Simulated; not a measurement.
Consider a (001) superlattice of 1 unit cells of KTaO3 and 4 of NaTaO3 (both in the cubic perovskite type), in-plane lattice that of SrTiO3; the cell holds K1O15Ta5Na4 (NaTaO3 held in this type, which need not be the stable form; untilted and non-polar, as the cell's symmetry holds it, where a distortion can lie lower).

Method: PBE (plane waves to 420 eV, PAW). Spin–orbit coupling is left out; the runs are not spin-polarised; PBE gaps are too small against experiment. Its k-point mesh 6×6×1, Fermi–Dirac width 0.01 eV.

Problem. Predict its period and gap.

Solution. 
* **period**: 20.02 Å
* **in-plane lattice vector**: 3.936 Å
* **strain of bulk KTaO3 held on this lattice, in plane and along the normal**: -2.19 %, then +0.83 %
* **strain of bulk NaTaO3 held on this lattice, in plane and along the normal**: -1.02 %, then +0.34 %
* **PBE gap of the superlattice over the mesh and listed points off it**: 2.31 eV
